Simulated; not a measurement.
MgTe in the wurtzite structure (space group P6_3mc, No. 186)

```xyz
4
Lattice="4.5767 0.0000 0.0000 -2.2883 3.9635 0.0000 0.0000 0.0000 7.4564" Properties=species:S:1:pos:R:3 pbc="T T T"
Mg     2.2883     1.3212     0.0050
Mg     0.0000     2.6423     3.7332
Te     2.2883     1.3212     4.6567
Te     0.0000     2.6423     0.9285
```

Calculations: r2SCAN (PAW; 500 eV plane waves; scalar-relativistic without spin-orbit coupling). k-mesh 8×8×5 (Γ-centred); smearing 0.05 eV (Fermi–Dirac).

| Property | Result |
|---|---|
| Volume per atom | 33.81 Å³ |
| Density | 3.73 g/cm³ |
| Band gap | 3.16 eV (uncertain: the edges found on the path are not clean extrema) |
| Total energy | -4461.676 eV/atom (σ→0; compares only within this code and set-up) |

Spin-orbit coupling, missing from the scalar runs, can matter with Te. Whether these cells are dynamically stable was not tested.
